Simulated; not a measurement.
# Stacking variants in WS2

The parent structure is WS$_{2}$ in the 2H-MoS2 type structure (space group P6_3/mmc, No. 194; layered, stacked along the Cartesian z axis).

```
WS2
1.0
    3.16997     0.00000     0.00000
   -1.58498     2.74527     0.00000
    0.00000     0.00000    12.49180
W S
2 4
Cartesian
  0.00000   1.83018   3.12295
  1.58498   0.91509   9.36885
  0.00000   1.83018   7.80611
  1.58498   0.91509   1.56021
  1.58498   0.91509   4.68569
  0.00000   1.83018  10.93158
```

Each stacking is fully relaxed; shifts [u, v] are in units of the layer's in-plane vectors (at 120° in hexagonal layers), while a₁, a₂ are such vectors taken at 60°.

Level of theory: r2SCAN+rVV10 (plane waves to 500 eV, PAW, no spin-orbit coupling).

Notes on the quantities. energy relative to the base: σ→0.

```tsv
change	volume per atom	band gap	energy relative to the base
base	18.12 Å³	1.13 eV	0 meV/atom
two layers a cell, second turned by 180° and shifted by (a₁+a₂)/3 (S over S, W staggered), start P6_3/mmc	19.72 Å³	1.48 eV	+24 meV/atom
two layers a cell, second turned by 180° and shifted by 2(a₁+a₂)/3 (W over W, S staggered), start P6_3/mmc	18.34 Å³	1.22 eV	+6 meV/atom
one layer a cell, next layer shifted by (a₁+a₂)/3, start R3m	18.12 Å³	1.16 eV	+1 meV/atom
two layers a cell, second shifted by (a₁+a₂)/3, start P-6m2	18.12 Å³	1.16 eV	+1 meV/atom
one layer a cell, next layer shifted by [0, 0], start P-6m2	19.80 Å³	1.49 eV	+24 meV/atom
```

Spin-orbit coupling, missing from the scalar runs, can matter with W. Whether these cells are dynamically stable was not tested.

The program is a quantum-chemistry and plane-wave code.
